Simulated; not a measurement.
Adsorption energy and surface dipole of F on the 1x1 (100) surface of beta Ga2O3 (cut with top plane Ga + 2 O), one in a 1x1 cell, started at the site 'hollow Ga-O-O over Ga at depth 3.2 Å', worked from the runs' numbers; total energies count from the potentials' own zero.

Host crystal: beta Ga2O3, with a band gap (PBE, scalar-relativistic without spin-orbit coupling).

Method: PBE (plane waves to 420 eV, PAW).

Set-up: 21 atoms, 10.2 Å thick at the start under the adsorbate (thin: gaps and levels are the slab's own); mesh 6x4x1; 0.01 eV smearing; dipole correction on; 10 atoms held, the rest relaxed; no symmetry held; spin-polarised, ending with about 1.0 μB a cell; orders that need a larger cell were not tried, no spin-orbit, no U, no dispersion correction. At the end it is bonded to Ga. In PBE it is, or lies within 0.03 eV of, the lowest of the starts that converged.

```csv
quantity,value
slab with the adsorbate,-37885.173 eV
"clean slab, same cell and mesh",-37079.189 eV
"reference, ½ F2(g)",-805.593 eV
area of the cell,18.12 Å²
change of the step from the bottom to the top vacuum level,2.153 eV
```

### Question
What is the adsorption energy against this reference?

### Answer
E(slab + adsorbate) − E(slab) − E(reference) = -0.39 eV, so in this state the adsorbate is more stable than in the reference, at a coverage of 5.52 a nm².

### Question
What dipole does adsorption add to the slab along the outward normal (Helmholtz relation, ε₀ = 0.005526 e/(V·Å))?

### Answer
p = −ε₀·A·ΔV = -0.216 e·Å = -1.04 D; its negative end points to the vacuum, which raises the vacuum level.
